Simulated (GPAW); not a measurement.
Worked example: self-consistent single point of CeO2 (Fm-3m, 12 atoms in the cell) in GPAW.

Level of theory: PBE, GPAW PAW datasets PBE (gpaw-data 1.0.1) (plane waves; GPAW 25.7.0).

The change in words: 2 x 2 x 1 supercell; kpts: 4 4 4 → 2 2 4. Reference geometry:
```
CELL_PARAMETERS angstrom
      0.00000     2.69148     2.69148
      2.69148     0.00000     2.69148
      2.69148     2.69148     0.00000
ATOMIC_POSITIONS crystal
  Ce 0.00000 0.00000 0.00000
  O  0.25000 0.25000 0.25000
  O  0.75000 0.75000 0.75000
```

Reference input (self-consistent single point, DFT PBE, plane waves, GPAW PAW datasets PBE (gpaw-data 1.0.1)): mode = pw; ecut = 900 eV; xc = PBE; kpts = 4 4 4; mesh shift (steps) = 0 0 0; occupations.name = fermi-dirac; occupations.width = 0.01 eV; nbands = -8; convergence.forces = 0.001 eV/Å; convergence.bands = -6; symmetry.symmorphic = false; symmetry.tolerance = 0.0005. This run's input differs from it in these lines:

```diff
@@ -4,9 +4,18 @@
 
-atoms = Atoms(['Ce', 'O', 'O'],
-              cell=[[0.000000, 2.691475, 2.691475],
-                    [2.691475, 0.000000, 2.691475],
+atoms = Atoms(['Ce', 'Ce', 'Ce', 'Ce', 'O', 'O', 'O', 'O', 'O', 'O', 'O', 'O'],
+              cell=[[0.000000, 5.382950, 5.382950],
+                    [5.382950, 0.000000, 5.382950],
                     [2.691475, 2.691475, 0.000000]],
               scaled_positions=[[0.000000, 0.000000, 0.000000],
-                                [0.250000, 0.250000, 0.250000],
-                                [0.750000, 0.750000, 0.750000]],
+                                [0.000000, 0.500000, 0.000000],
+                                [0.500000, 0.000000, 0.000000],
+                                [0.500000, 0.500000, 0.000000],
+                                [0.125000, 0.125000, 0.250000],
+                                [0.125000, 0.625000, 0.250000],
+                                [0.625000, 0.125000, 0.250000],
+                                [0.625000, 0.625000, 0.250000],
+                                [0.375000, 0.375000, 0.750000],
+                                [0.375000, 0.875000, 0.750000],
+                                [0.875000, 0.375000, 0.750000],
+                                [0.875000, 0.875000, 0.750000]],
               pbc=True)
@@ -15,3 +24,3 @@
             xc='PBE',
-            kpts={'size': (4, 4, 4), 'gamma': True},
+            kpts={'size': (2, 2, 4), 'gamma': True},
             occupations={'name': 'fermi-dirac', 'width': 0.01},
```

Log, with long lists cut:

```
     iter     time        total  log10-change:
                         energy   eigst   dens  force
iter:   1 --:--:--  -126.516503   +0.77
iter:   2 --:--:--  -119.344567   -0.11  -0.90
iter:   3 --:--:--  -102.735463   +1.06  -0.95
iter:   4 --:--:--  -109.035895   -0.05  -1.24
iter:   5 --:--:--  -131.962911   +0.49  -1.20
   [... 19 lines left out ...]
iter:  25 --:--:--  -105.374574   -0.99  -2.00
iter:  26 --:--:--  -105.492211   -1.05  -2.36
iter:  27 --:--:--  -105.544812   -1.45  -2.34
iter:  28 --:--:--  -105.522180   -2.07  -2.25
iter:  29 --:--:--  -105.509804c  -2.52  -2.24
iter:  30 --:--:--  -105.488410c  -2.91  -2.21
   [... lines left out ...]
iter: 100 --:--:--  -105.450892c  -5.73  -4.96c

Did not converge!

Here are some tips:

1) Make sure the geometry and spin-state is physically sound.
2) Use less aggressive density mixing.
3) Solve the eigenvalue problem more accurately at each scf-step.
4) Use a smoother distribution function for the occupation numbers.
5) Try adding more empty states.
6) Use enough k-points.
7) Don't let your structure optimization algorithm take too large steps.
8) Solve the Poisson equation more accurately.
9) Better initial guess for the wave functions.

See details here:

    https://gpaw.readthedocs.io/documentation/convergence.html
Traceback (most recent call last):
   [... frames left out ...]
gpaw.KohnShamConvergenceError: Did not converge!  See text output for help.
```

The run stopped unconverged at the cap set in its input (maxiter = 100). By then the total energy and density had met their criteria (marked c), but the eigenstates had not. 

The starting cell has typed, rounded lattice constants, without a prior relaxation at this level. Its lattice was rescaled by up to half a per cent.

Cost on one core of a shared machine: roughly 10 min.
